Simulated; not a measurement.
CaO under load (space group Fm-3m), PBE, rigid bands. Condition of this run: hydrostatic pressure of 13.2 GPa (compression positive) (the target of the relaxation). Band gap 3.59 eV, N_c = 3.63e19 cm⁻³ and N_v = 1.46e20 cm⁻³ at 300 K, conductivity masses of 0.534 mₑ (electrons) and 1.22 mₑ (holes). Take k_BT = 0.02585 eV.

Q: A film of it is 8 nm thick. Estimate the confinement energies in an infinite well.

A: ħ²π²/(2m t²) = 0.376 eV·nm²/(m/mₑ × t²) gives 11.0 meV for electrons and 4.82 meV for holes, so the gap would widen to about 3.61 eV. Finite barriers and nonparabolic bands lower this, and with several valleys or bands the heaviest mass along the normal sets the lowest level, not this average.

Q: What thermal injection velocity √(2k_BT/πm) limits a ballistic channel?

A: 7.36e6 cm/s for electrons and 4.87e6 cm/s for holes, a ratio of √(m_h/m_e) = 1.51, for dilute carriers.

Q: Find the intrinsic carrier density and the intrinsic Fermi level.

A: n_i = √(N_c N_v) exp(−E_g/2k_BT) = 7.28e19 × exp(−69.43) = 5.1e-11 cm⁻³. The level lies (k_BT/2) ln(N_v/N_c) = 18 meV from mid-gap (positive towards the conduction band). Each 0.1 eV added to the gap lowers n_i by a factor of 6.9.

Rigid bands with the computed gap, which PBE puts well too low in wide-gap oxides such as CaO, so the real intrinsic density is lower by many orders of magnitude; masses take one relaxation time for all states. Spin-orbit coupling is left out; where it splits the top of the valence band, N_v and the p-type Seebeck coefficient come out somewhat high without it. Geometry: cell and atoms relaxed with PBEsol.
